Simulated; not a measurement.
Start of a relaxation of Rh-slab on TiC(111), Ti-ended-slab (a run towards one local minimum of the spacing) (layers strained to one cell):

```yaml
crystal:
  lattice:
    - [5.30483, 0.00000, 0.00000]
    - [-2.65242, 4.59412, 0.00000]
    - [0.00000, 0.00000, 34.60100]
  atoms:
    - { symbol: Ti, position: [0.33333, 0.33333, 0.26011] }
    - { symbol: Ti, position: [0.66667, 0.00000, 0.26011] }
    - { symbol: Ti, position: [0.00000, 0.66667, 0.26011] }
    - { symbol: C, position: [0.33333, 0.00000, 0.29607] }
    - { symbol: C, position: [0.66667, 0.66667, 0.29607] }
    - { symbol: C, position: [0.00000, 0.33333, 0.29607] }
    - { symbol: Ti, position: [0.00000, 0.00000, 0.33203] }
    - { symbol: Ti, position: [0.33333, 0.66667, 0.33203] }
    - { symbol: Ti, position: [0.66667, 0.33333, 0.33203] }
    - { symbol: C, position: [0.33333, 0.33333, 0.36798] }
    - { symbol: C, position: [0.66667, 0.00000, 0.36798] }
    - { symbol: C, position: [0.00000, 0.66667, 0.36798] }
    - { symbol: Ti, position: [0.33333, 0.00000, 0.40394] }
    - { symbol: Ti, position: [0.66667, 0.66667, 0.40394] }
    - { symbol: Ti, position: [0.00000, 0.33333, 0.40394] }
    - { symbol: C, position: [0.00000, 0.00000, 0.43990] }
    - { symbol: C, position: [0.33333, 0.66667, 0.43990] }
    - { symbol: C, position: [0.66667, 0.33333, 0.43990] }
    - { symbol: Ti, position: [0.33333, 0.33333, 0.47586] }
    - { symbol: Ti, position: [0.66667, 0.00000, 0.47586] }
    - { symbol: Ti, position: [0.00000, 0.66667, 0.47586] }
    - { symbol: Rh, position: [0.00000, 0.00000, 0.55018] }
    - { symbol: Rh, position: [0.00000, 0.50000, 0.55018] }
    - { symbol: Rh, position: [0.50000, 0.00000, 0.55018] }
    - { symbol: Rh, position: [0.50000, 0.50000, 0.55018] }
    - { symbol: Rh, position: [0.83333, 0.66667, 0.61342] }
    - { symbol: Rh, position: [0.83333, 0.16667, 0.61342] }
    - { symbol: Rh, position: [0.33333, 0.66667, 0.61342] }
    - { symbol: Rh, position: [0.33333, 0.16667, 0.61342] }
    - { symbol: Rh, position: [0.66667, 0.83333, 0.67666] }
    - { symbol: Rh, position: [0.66667, 0.33333, 0.67666] }
    - { symbol: Rh, position: [0.16667, 0.83333, 0.67666] }
    - { symbol: Rh, position: [0.16667, 0.33333, 0.67666] }
    - { symbol: Rh, position: [0.00000, 0.00000, 0.73990] }
    - { symbol: Rh, position: [0.00000, 0.50000, 0.73990] }
    - { symbol: Rh, position: [0.50000, 0.00000, 0.73990] }
    - { symbol: Rh, position: [0.50000, 0.50000, 0.73990] }
```

Level of theory: PBE+D3(BJ) (plane waves to 420 eV, PAW). Scalar-relativistic, without spin–orbit coupling; the runs are not spin-polarised. Its k-point mesh 7×7×1, Fermi–Dirac width 0.05 eV. A dipole correction is on.

Held fixed: the whole cell; x and y of atoms 30, 31, 32, 33, 34, 35, 36, 37 are held; free forces relaxed under 0.02 eV/Å.

Question: What does it relax into, and how much energy is released?

Answer: The energy falls by 2.630 eV, and the end has space group P3, which the start had and the run cannot lower; the largest move of an atom within the cell is 0.369 Å (Ti3).

```yaml
crystal:
  lattice:
    - [5.30483, 0.00000, 0.00000]
    - [-2.65242, 4.59412, 0.00000]
    - [0.00000, 0.00000, 34.60100]
  atoms:
    - { symbol: Ti, position: [0.33338, 0.33341, 0.27078] }
    - { symbol: Ti, position: [0.66659, 0.99997, 0.27078] }
    - { symbol: Ti, position: [0.00003, 0.66662, 0.27078] }
    - { symbol: C, position: [0.33329, 0.00002, 0.30005] }
    - { symbol: C, position: [0.66673, 0.66671, 0.30005] }
    - { symbol: C, position: [0.99998, 0.33327, 0.30005] }
    - { symbol: Ti, position: [0.00000, 0.00000, 0.33955] }
    - { symbol: Ti, position: [0.33333, 0.66667, 0.33950] }
    - { symbol: Ti, position: [0.66667, 0.33333, 0.33948] }
    - { symbol: C, position: [0.33316, 0.33319, 0.37369] }
    - { symbol: C, position: [0.66681, 0.99997, 0.37369] }
    - { symbol: C, position: [0.00003, 0.66684, 0.37369] }
    - { symbol: Ti, position: [0.33471, 0.00000, 0.40830] }
    - { symbol: Ti, position: [0.66529, 0.66529, 0.40830] }
    - { symbol: Ti, position: [0.00000, 0.33471, 0.40830] }
    - { symbol: C, position: [0.00000, 0.00000, 0.44557] }
    - { symbol: C, position: [0.33333, 0.66667, 0.44647] }
    - { symbol: C, position: [0.66667, 0.33333, 0.44635] }
    - { symbol: Ti, position: [0.32904, 0.32840, 0.47772] }
    - { symbol: Ti, position: [0.67160, 0.00064, 0.47772] }
    - { symbol: Ti, position: [0.99936, 0.67096, 0.47772] }
    - { symbol: Rh, position: [0.00000, 0.00000, 0.54099] }
    - { symbol: Rh, position: [0.00130, 0.48888, 0.54137] }
    - { symbol: Rh, position: [0.48758, 0.99870, 0.54137] }
    - { symbol: Rh, position: [0.51112, 0.51242, 0.54137] }
    - { symbol: Rh, position: [0.83732, 0.66694, 0.60664] }
    - { symbol: Rh, position: [0.82962, 0.16268, 0.60664] }
    - { symbol: Rh, position: [0.33333, 0.66667, 0.60629] }
    - { symbol: Rh, position: [0.33306, 0.17038, 0.60664] }
    - { symbol: Rh, position: [0.66667, 0.83333, 0.66963] }
    - { symbol: Rh, position: [0.66667, 0.33333, 0.66949] }
    - { symbol: Rh, position: [0.16667, 0.83333, 0.66963] }
    - { symbol: Rh, position: [0.16667, 0.33333, 0.66963] }
    - { symbol: Rh, position: [0.00000, 0.00000, 0.73261] }
    - { symbol: Rh, position: [0.00000, 0.50000, 0.73248] }
    - { symbol: Rh, position: [0.50000, 0.00000, 0.73248] }
    - { symbol: Rh, position: [0.50000, 0.50000, 0.73248] }
```
